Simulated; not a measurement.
Start from BeSe in the zinc blende structure (space group F-43m, No. 216; a = 5.178 Å). Axes: x, y, z lie along the cube axes.

Level of theory: Kohn–Sham DFT with the PBE functional, run with PAW and 420 eV plane waves, no spin-orbit coupling.

Free-standing slabs (2 atom(s) a layer) normal to [110] with 15 Å of vacuum; in-plane cell held at bulk.

One change was made to it. Results:

```json
[
 {"quantity": "gap character", "base": "–", "after": "indirect, Γ → k = (0.444, 0, 0) in the run's primitive reciprocal basis"},
 {"quantity": "smallest direct gap", "base": "4.22 eV", "after": "2.99 eV"},
 {"quantity": "valence-band top at Γ (three highest levels, from the VBM)", "base": "0.00, 0.00, 0.00 eV", "after": "0.00, -0.22, -0.26 eV"},
 {"quantity": "band gap", "base": "2.67 eV", "after": "2.41 eV"},
 {"quantity": "excess energy per area of both faces (slab less bulk energy over the cell's area: twice a surface energy)", "base": "–", "after": "0.98 J/m²"}
]
```

### Question
Which change produced these results?
A) 6 layers
B) 7 layers
C) 3 layers

### Answer
A, 6 layers. For comparison, the band gap in the other runs: 3 layers gives 1.83 eV; 7 layers gives 2.23 eV.

The excess energy carries the mismatch between the slab's and the bulk's meshes. No phonon test of stability was made. Labels are those of the standard path for the cell's own space group.
